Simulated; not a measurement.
BP, response to strain and stress

Base system: BP in the zinc blende structure (space group F-43m, No. 216; a = 4.548 Å). Axes: x, y, z lie along the cube axes.

Strains are applied to the cell and any free atomic positions relax; under stress the whole cell relaxes.

Computed with DFT with PBE, PAW potentials and a 420 eV plane-wave cutoff, no SOC.

Candidates:
(a) uniaxial stress, 5 GPa compression along z
(b) uniaxial strain ε_yy = −0.20 %
(c) isotropic strain −2.49 %
(d) isotropic strain −1.87 %
(e) uniaxial strain ε_xx = −1.91 %

Notes on the quantities. energy relative to the base: free energy F.

Question: Order them by energy relative to the base, lowest first.

Answer: (b) uniaxial strain ε_yy = −0.20 % (0.0 meV/atom), (a) uniaxial stress, 5 GPa compression along z (+3.0 meV/atom), (e) uniaxial strain ε_xx = −1.91 % (+4.6 meV/atom), (d) isotropic strain −1.87 % (+20 meV/atom), (c) isotropic strain −2.49 % (+36 meV/atom)

Stability under load was not tested beyond the relaxation.
